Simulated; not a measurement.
Consider an 8-atom supercell of HfN in the rock salt structure (space group Fm-3m, No. 225; a = 4.502 Å) at its relaxed geometry.

Method: PBEsol (plane waves to 420 eV, PAW, no spin-orbit coupling).

Before the change:

- Pressure: 0.0 GPa

Perturbation: one H atom is added in an open site, starting 1.76 Å from the nearest host atom, atoms relaxed at fixed cell, starting from a slightly rattled geometry.

Q: What happens to the final site of the added atom?

A: The final site of the added atom amounts to 4 Hf at 1.93 Å (tetrahedral).

Q: What happens to the pressure?

A: The pressure goes from zero to 8.8 GPa.

In so small a cell the defect repeats every few ångströms: this is an ordered compound, not a dilute defect. All final runs are without spin polarisation. An odd electron count without spin: Hf4HN4 and HfN. The defect cell is not spin-polarised.

The program is a quantum-chemistry and plane-wave code.
